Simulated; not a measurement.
By hand: energy of one form of LiNbO3 over another

Subject: the energy of one form of LiNbO3 over another. The value is E(A) − E(B), in meV per atom.

A: LiNbO3 (R-3c), 10 atoms in the cell; this is the centrosymmetric (paraelectric) structure, held by its symmetry; with static nuclei it is a saddle that falls to the ferroelectric form B, not a minimum of its own; spin state with PBE: run without spin.
```yaml
crystal:
  lattice:
    - [-2.61151, 4.52326, 0.00000]
    - [-5.22301, 0.00000, 0.00000]
    - [-2.61151, 1.50775, 4.59829]
  atoms:
    - { symbol: Li, position: [0.25000, 0.25000, 0.25000] }
    - { symbol: Li, position: [0.75000, 0.75000, 0.75000] }
    - { symbol: Nb, position: [0.50000, 0.50000, 0.50000] }
    - { symbol: Nb, position: [0.00000, 0.00000, 0.00000] }
    - { symbol: O, position: [0.13037, 0.75000, 0.75000] }
    - { symbol: O, position: [0.86963, 0.25000, 0.25000] }
    - { symbol: O, position: [0.75000, 0.36963, 0.75000] }
    - { symbol: O, position: [0.25000, 0.63037, 0.25000] }
    - { symbol: O, position: [0.36963, 0.13037, 0.75000] }
    - { symbol: O, position: [0.63037, 0.86963, 0.25000] }
```

B: LiNbO3 (R3c), 10 atoms in the cell; spin state with PBE: run without spin.
```xyz
10
Lattice="-2.5949 4.4946 0.0000 -5.1899 0.0000 0.0000 -2.5949 1.4982 4.6715" Properties=species:S:1:pos:R:3 pbc="T T T"
Li    -2.5949     1.4982     0.7371
Li    -7.7848     4.4946     3.0728
Nb    -7.7848     4.4946     0.0070
Nb    -5.1899     2.9964     2.3427
O     -5.8321     4.4550     3.7986
O     -3.6055     2.8232     3.7986
O     -6.1320     1.7109     3.7986
O     -6.8427     3.2090     1.4628
O     -4.5477     1.4587     1.4628
O     -4.1793     4.3214     1.4628
```

The program with PAW potentials; structures come from PBE relaxations, nuclei static, no net charge. The program runs with its default PAW set. Other levels take these structures. The lattices are those relaxed with PBE, so at other levels the solids can be strained, which adds to the spread. A dispersion term (D3(BJ), or D4 for r2SCAN) was computed beside these levels and is taken off wherever the name lacks it. No Hubbard U is applied.

Total energies of the cells in eV, at zero smearing width. They compare only within one column; the weights balance every element.

```tsv
cell	atoms	weight	r2SCAN	r2SCAN+D4
A: LiNbO3 (R-3c)	10	+1	-12961.04011	-12961.67989
B: LiNbO3 (R3c)	10	−1	-12961.35775	-12961.98245
```

r2SCAN: (-12961.04011) − (-12961.35775) = 0.318 eV; dividing by 10 atoms gives 32 meV/atom.

r2SCAN+D4: (-12961.67989) − (-12961.98245) = 0.303 eV; dividing by 10 atoms gives 30 meV/atom.

What follows from the r2SCAN value: Against the thermal energy at 300 K, k_BT = 25.9 meV, the difference of 31.8 meV per atom is 1.2 k_BT. The measured high-temperature phase has the symmetry of A only on average, with Li disordered about its central site, so this static difference isn't the heat of the transition.
